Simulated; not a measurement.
A self-consistent single point of Rb3Ba (I4/mmm, 4 atoms in the cell) with the unnamed code.

Level of theory: LDA (PW92), PAW files made with PBE (plane waves; the unnamed code).

```
CELL_PARAMETERS angstrom
     -3.38259     3.38259     7.39567
      3.38259    -3.38259     7.39567
      3.38259     3.38259    -7.39567
ATOMIC_POSITIONS crystal
  Rb 0.75000 0.25000 0.50000
  Rb 0.25000 0.75000 0.50000
  Rb 0.50000 0.50000 0.00000
  Ba 0.00000 0.00000 0.00000
```

Reference input (self-consistent single point, DFT, PBEsol, plane waves, PAW files made with PBE): kpoints.mp_grid.grid = 5 5 5; hamiltonian.xc = pbesol; hamiltonian.pseudopotentials = {kind: paw} (the program's default PAW files); scf.occupations.method = fermi_dirac; scf.occupations.width = 0.1 eV. This run's input differs from it in these lines:

Unnamed-code input:
```diff
@@ -13,3 +13,3 @@
 hamiltonian:
-  xc: pbesol
+  xc: lda
   pseudopotentials: { paw: { folder: ./paw }, kind: paw }
```

The program printed (abridged):

```
SCF iter   1: F=—  HF=-15291.413715 eV  |F-HF|=—  |Δ(HF+E_count)|=         —  Δρ=2.78e-3  dr2=6.59e-2  ethr=3.10e-3  ⟨swp⟩=7.2  Hψ=2080  notcnv=0
all-band conjugate gradients solve this SCF's bands
preconditioner: auto → Kerker (q_TF=auto, 1.887 Å⁻¹)
SCF iter   2: F=—  HF=-15291.404480 eV  |F-HF|=—  |Δ(HF+E_count)|=   9.23e-3  Δρ=1.78e-3  dr2=3.55e-2  ethr=1.78e-4  ⟨swp⟩=1.1  Hψ=560  notcnv=0
   [... lines left out ...]
SCF iter   5: F=—  HF=-15291.395965 eV  |F-HF|=—  |Δ(HF+E_count)|=   6.79e-6  Δρ=3.19e-5  dr2=9.19e-6  ethr=7.45e-7  ⟨swp⟩=2.1  Hψ=653  notcnv=0
SCF iter   6: F=—  HF=-15291.396109 eV  |F-HF|=—  |Δ(HF+E_count)|=   1.44e-4  Δρ=1.07e-5  dr2=8.18e-7  ethr=2.48e-8  ⟨swp⟩=2.0  Hψ=712  notcnv=0
SCF iter   7: F=—  HF=-15291.396109 eV  |F-HF|=—  |Δ(HF+E_count)|=   3.25e-7  Δρ=3.68e-6  dr2=1.36e-7  ethr=2.70e-10  ⟨swp⟩=6.5  Hψ=1886  notcnv=0
SCF iter   8: F=-15291.396109 eV  HF=-15291.396109 eV  |F-HF|=3.04e-9  |Δ(HF+E_count)|=   4.67e-8  Δρ=1.01e-6  dr2=1.10e-8  ethr=2.70e-10  ⟨swp⟩=4.2  Hψ=1276  notcnv=0
SCF 1 converged in 8 iterations: F = -15291.396109 eV  dr2 = 1.10e-8
Free energy (F): -15291.396109 eV
Internal energy: -15291.226093 eV  (E = F + TS)
E sigma→0 (E₀):  -15291.311101 eV
Entropy (-TS):   -0.170016 eV (-42.504 meV/atom)
Fermi energy:    2.403280 eV
--- Forces (eV/Å), atoms counted from 1 ---
  atom   1  Rb     0.00000000     0.00000000     0.00000000
   [... zero for the other atoms too ...]
--- Stress (GPa, compression-positive) ---
       -0.590382       0.000000       0.000000
        0.000000      -0.590382       0.000000
        0.000000       0.000000      -0.638550
  P = ⅓ Tr σ = -0.6064 GPa (-6.064 kbar)
  The stress holds the Pulay correction. Without it, at fixed plane waves, as pw.x and ABINIT print it: P = -0.6076 GPa
```

The run converged in 8 iterations. Against the reference run the pressure goes from -0.27 to -0.61 GPa.

The starting cell comes from a database of computed structures (which also holds hypothetical and non-ambient phases and stackings), without a prior relaxation at this level. Its lattice was rescaled by a random factor within 2.5 % of one. The unnamed code's pressure includes its estimate of the finite-basis (Pulay) stress.
